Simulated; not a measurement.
**How the cohesive energy of fluorite PtAl2 moves with the method**

No measured value is used here.

| level (code) | value (eV/atom) | cell (Å³/atom) |
|---|---|---|
| LDA | 5.95 | 16.71 |
| PBE | 5.02 | 17.52 |
| r²SCAN | ___ | 17.15 |
| r²SCANh | 5.17 | 17.06 |
| Hartree–Fock | 2.57 | 17.74 |

Complete the blanks.


- r²SCAN, value (eV/atom): 5.25

Free atoms are spin-polarised, in the lowest state found; at levels without +SOC their spin–orbit coupling is left out.  Density-functional levels without +SOC have no spin–orbit coupling, which shifts binding energies of heavy elements. PBE, r²SCANh, Hartree–Fock: the free atom's electronic state is in doubt. Each level is taken at its own relaxed cell. Cutoffs and k meshes differ between the levels. The program's density-functional and Hartree–Fock values are scalar-relativistic unless marked +SOC, with PAW data made under PBE.
